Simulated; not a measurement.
Run on TlBr (Fm-3m, 2 atoms in the cell): dielectric-response calculation.

Method: LDA (PW92), default PAW files made with PBE (plane waves).

```yaml
crystal:
  lattice:
    - [0.00000, 3.33201, 3.33201]
    - [3.33201, 0.00000, 3.33201]
    - [3.33201, 3.33201, 0.00000]
  atoms:
    - { symbol: Tl, position: [0.00000, 0.00000, 0.00000] }
    - { symbol: Br, position: [0.50000, 0.50000, 0.50000] }
```

Reference input (self-consistent single point, DFT, LDA (PW92), plane waves, default PAW files made with PBE): basis.ecutwfc = 30.9 Ry; kpoints.mp_grid.grid = 7 7 7; hamiltonian.xc = lda; hamiltonian.pseudopotentials = {kind: paw} (the program's default PAW files); scf.occupations.method = fermi_dirac; scf.occupations.width = 0.0015 Ry. This run's input differs from it in these lines:

Input:
```diff
@@ -10,3 +10,3 @@
 basis:
-  ecutwfc: 30.9 Ry
+  ecutwfc: 24.6 Ry
 kpoints:
@@ -20,8 +20,4 @@
   occupations:
-    method: fermi_dirac
-    width: 0.0015 Ry
-output:
-  forces: true
-  eigenvalues: true
-  stress: true
+    method: fixed
+dielectric: {}
```

Output, abridged:

```
SCF iter   1: F=—  HF=-13841.825410 eV  |F-HF|=—  |Δ(HF+E_count)|=         —  Δρ=4.01e-3  dr2=1.06e-2  ethr=1.77e-3  ⟨swp⟩=5.2  Hψ=2476  notcnv=0  defer=46
all-band conjugate gradients solve this SCF's bands
preconditioner: auto → none
SCF iter   2: F=—  HF=-13841.819132 eV  |F-HF|=—  |Δ(HF+E_count)|=   6.28e-3  Δρ=1.48e-3  dr2=1.78e-3  ethr=5.32e-5  ⟨swp⟩=2.0  Hψ=1337  notcnv=0  defer=72
SCF iter   3: F=—  HF=-13841.818757 eV  |F-HF|=—  |Δ(HF+E_count)|=   3.75e-4  Δρ=6.78e-4  dr2=4.70e-4  ethr=8.88e-6  ⟨swp⟩=2.1  Hψ=793  notcnv=0  defer=70
   [... lines left out ...]
SCF iter   6: F=—  HF=-13841.818594 eV  |F-HF|=—  |Δ(HF+E_count)|=   1.48e-6  Δρ=1.32e-5  dr2=2.74e-7  ethr=2.98e-9  ⟨swp⟩=2.0  Hψ=960  notcnv=0  defer=13
SCF iter   7: F=—  HF=-13841.818594 eV  |F-HF|=—  |Δ(HF+E_count)|=   7.90e-8  Δρ=4.85e-6  dr2=3.72e-8  ethr=1.37e-9  ⟨swp⟩=1.8  Hψ=795  notcnv=0  defer=13
SCF iter   8: F=—  HF=-13841.818594 eV  |F-HF|=—  |Δ(HF+E_count)|=   1.20e-8  Δρ=8.82e-7  dr2=1.20e-9  ethr=1.86e-10  ⟨swp⟩=2.1  Hψ=737  notcnv=0  defer=13
SCF iter   9: F=-13841.818594 eV  HF=-13841.818594 eV  |F-HF|=1.09e-11  |Δ(HF+E_count)|=  3.42e-10  Δρ=8.28e-8  dr2=1.07e-11  ethr=1.00e-12  ⟨swp⟩=3.0  Hψ=2469  notcnv=0
SCF 1 converged in 9 iterations: F = -13841.818594 eV  dr2 = 1.07e-11
DFPT response loops at Γ: preconditioner auto → none (the input reference at scf.mixing.eps_inf says where Resta's filter doesn't serve); β = 0.50 …
── the response to a field inside a basis, on 8×8×8 k-points: an SCF that follows is theirs, and a resumed run solves both again ──
Crystal: 2 atoms, lattice volume = 73.986 Å³
Bands: 11, of which v1, the nominal top of the filled ones, is band 10 counted from 1 (9 counted from 0)
k-points: 60 of 512 (irreducible under 12 space group operations)
Initial density: handed on by an earlier stage of this run
Initial wavefunctions: pseudopotential atomic-orbital guess (no wavefunctions were taken with the density)
Eigensolver: Dense (60 Hₖ)
   [... lines left out ...]
Free energy (F): -13841.818594 eV
Fermi energy:    3.301054 eV
   [... lines left out ...]
         0.00000    0.00000    1.90626
    site 1:
        -1.90626    0.00000   -0.00000
        -0.00000   -1.90626    0.00000
        -0.00000   -0.00000   -1.90626
  Z* charge neutrality: 2.734e-3 e pre-enforcement
  solved inside a basis spanned on kpoints, on 8×8×8 k-points, its susceptibility summed on 12×12×12: ε∞ is read to err by 1.6e-2, Z* by 1.5e-2 e (field_mesh …
```

The ground state on 7×7×7 k-points converged in 9 iterations, and the second SCF, on the 8×8×8 k-points of the field response, in 4.

Summary of the result:
```
Property                                                                                              Value
----------------------------------------------------------------------------------------  -----------------
Free energy E − TS (on the zero of these files)                                              -13841.8186 eV
Top of the valence band (on the code's own zero)                                                    3.30 eV
Gap on the k-point mesh                                                                             2.20 eV
ε∞ at this k-point mesh, which may be far from converged in small-gap cells (xx, yy, zz)   5.15, 5.15, 5.15
Born charges at this mesh (mean of the diagonal, e)                                       Tl 1.91, Br -1.91
```

The starting cell comes from a database of computed structures (which also holds hypothetical and non-ambient phases and stackings), without a prior relaxation at this level. This is the rocksalt form, whereas TlBr's ambient phase has the CsCl structure. The lattice was rescaled by up to half a per cent. Spin-orbit coupling is off. The cutoff lies below the one recommended for these files.

Cost on one core of a shared machine: roughly 30 s.
